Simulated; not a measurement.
**Variants of one calculation on ZnS (P6_3mc, 20 atoms in the cell)**

```xyz
20
Lattice="3.7502 0.0000 0.0000 -1.8751 3.2478 0.0000 0.0000 0.0000 30.6753" Properties=species:S:1:pos:R:3 pbc="T T T"
Zn     1.8751     1.0826     6.1351
Zn     0.0000     2.1652    21.4727
Zn     0.0000     0.0000    24.5402
Zn     0.0000     0.0000     9.2026
Zn     1.8751     1.0826    27.6077
Zn     0.0000     2.1652    12.2701
Zn     0.0000     2.1652     3.0706
Zn     1.8751     1.0826    18.4082
Zn     0.0000     0.0000     0.0031
Zn     0.0000     0.0000    15.3407
S      1.8751     1.0826     8.4326
S      0.0000     2.1652    23.7703
S      0.0000     0.0000     2.3006
S      0.0000     0.0000    17.6383
S      1.8751     1.0826    20.7058
S      0.0000     2.1652     5.3682
S      0.0000     0.0000    26.8378
S      0.0000     0.0000    11.5002
S      0.0000     2.1652    14.5738
S      1.8751     1.0826    29.9114
```

Base run A: LDA (PW92), PAW files made with PBE run with an electronic-structure code, self-consistent single point.

Its settings: kpoints.mp_grid.grid = 6 6 1; hamiltonian.xc = lda; hamiltonian.pseudopotentials = {kind: paw} (the program's default PAW files); scf.occupations.method = gaussian; scf.occupations.width = 0.02 eV.

The starting cell comes from a database of computed structures (which also holds hypothetical and non-ambient phases and stackings), without a prior relaxation at this level. Its lattice was rescaled by a random factor within 2.5 % of one. The program's pressure includes its estimate of the finite-basis (Pulay) stress.

ΔF is the free energy per atom less that of run A. A dash stands where there is no value to compare (another energy zero or no entropy term, no result, no spin, no clean gap, or a mesh too coarse for one). Total energies depend on the potentials, the functional and any Hubbard or dispersion term, so they are compared only between runs that share all of them.

Run A gave: pressure (GPa) -0.47; largest force (eV/Å) 0.016; gap on the mesh (eV) 2.105; k-points 7.

Runs:
- B: crystal.symmetry.detect: default → false
- C: kpoints.mp_grid.grid: 6 6 1 → 3 3 1
- D: hamiltonian.xc: lda → pbe [PBE]
- E: hamiltonian.xc: lda → rpbe; hamiltonian.dispersion: default → d3bj [RPBE-D3BJ]
- F: scf.mixing.algorithm: default (the program chose MSR1) → anderson; scf.mixing.beta: default → 1
- G: scf.eigensolver.kind: default (the program chose band_cg) → davidson
- H: scf.mixing.preconditioner: default (the program chose Resta) → kerker; scf.mixing.q_tf: default → 0.5

Q: What does run E change against A?

A: The pressure goes from -0.47 to -2.38 GPa, the largest force goes from 0.016 to 0.026 eV/Å and the gap on the mesh goes from 2.105 to 2.525 eV.

Q: What does run D change against A?

A: The pressure goes from -0.47 to 6.32 GPa, the largest force goes from 0.016 to 0.023 eV/Å and the gap on the mesh goes from 2.105 to 2.356 eV.

Q: What does run C change against A?

A: The free energy rises by 62.8 meV/atom, the pressure goes from -0.47 to 0.29 GPa, the largest force goes from 0.016 to 0.069 eV/Å and the gap on the mesh goes from 2.105 to 2.079 eV.

```csv
run,ΔF (meV/atom),pressure (GPa),largest force (eV/Å),gap on the mesh (eV),k-points
A,0.00,-0.47,0.016,2.105,7
B,0.00,-0.47,0.016,2.105,20
C,62.8,0.29,0.069,2.079,3
D,–,6.32,0.023,2.356,7
E,–,-2.38,0.026,2.525,7
F,0.00,-0.47,0.016,2.105,7
G,0.00,-0.47,0.015,2.105,7
H,0.00,-0.47,0.016,2.105,7
```

Keys are those of the program.
